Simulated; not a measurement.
## Short convergence ladders for RuO₂ (Cmm2, 6 atoms in the cell)

```yaml
crystal:
  lattice:
    - [4.50347, 0.00000, 0.00000]
    - [0.00000, 4.50347, 0.00000]
    - [0.00000, 0.00000, 3.11933]
  atoms:
    - { symbol: Ru, position: [0.00000, 0.00000, 0.01603] }
    - { symbol: Ru, position: [0.50000, 0.50000, 0.50000] }
    - { symbol: O, position: [0.30600, 0.30600, 0.00000] }
    - { symbol: O, position: [0.80600, 0.19400, 0.50000] }
    - { symbol: O, position: [0.19400, 0.80600, 0.50000] }
    - { symbol: O, position: [0.69400, 0.69400, 0.00000] }
```

Base method: PBEsol, default PAW files made with PBE (plane waves).

Base settings: basis.ecutwfc = 420 eV; kpoints.mp_grid.grid = 7 7 11; hamiltonian.xc = pbesol; hamiltonian.pseudopotentials = {kind: paw} (the program's default PAW files); scf.occupations.method = gaussian; scf.occupations.width = 0.1 eV.

**The width of Gaussian smearing**

In this ladder: kpoints.mp_grid.grid = 12 12 18.

Narrow widths need finer meshes than wide ones, so the last steps can hold mesh noise.

Only quantities that move along the ladder and can be compared are tabulated; pressure and forces are left out, as mesh noise rules them at narrow widths.

```csv
scf.occupations.width,free energy less the last step's (meV/atom),energy extrapolated to zero width less the last step's (meV/atom)
1 eV,-161.69,-3.19
0.5 eV,-38.66,1.96
0.3 eV,-13.08,0.36
0.2 eV,-5.54,-0.02
0.1 eV,-1.13,-0.03
0.05 eV,0.00,0.00
```

Widest scf.occupations.width that holds the free energy within 5 meV/atom of the last step, with all finer ones: 0.1 eV; the step before is off by 5.5 meV/atom.

Widest scf.occupations.width that holds the energy extrapolated to zero width within 1 meV/atom of the last step, with all finer ones: 0.3 eV; the step before is off by 2.0 meV/atom.

The extrapolation to zero width removes most of the smearing's effect on the energy.

**The width of cold smearing**

In this ladder: kpoints.mp_grid.grid = 12 12 18; scf.occupations.method = cold.

Narrow widths need finer meshes than wide ones, so the last steps can hold mesh noise.

Only quantities that move along the ladder and can be compared are tabulated; pressure and forces are left out, as mesh noise rules them at narrow widths.

```tsv
scf.occupations.width	free energy less the last step's (meV/atom)
1 eV	23.26
0.5 eV	14.51
0.3 eV	4.63
0.2 eV	1.27
0.1 eV	0.09
0.05 eV	0.00
```

Widest scf.occupations.width that holds the free energy within 1 meV/atom of the last step, with all finer ones: 0.1 eV; the step before is off by 1.3 meV/atom.

On the base run: the starting cell has typed, rounded lattice constants, without a prior relaxation at this level. Its lattice was rescaled by up to half a per cent. One atom was moved a little off its site on purpose. Spin polarisation is off. In the base run, with a pressure of about -7 GPa the cell is away from its equilibrium volume at this level. In the base run, forces exceed 1 eV/Å. The program's pressure includes its estimate of the finite-basis (Pulay) stress.

Left out of this page: 4 runs of the series outside the window shown, repeating another row's setting, or not comparable.

Keys are those of the program.
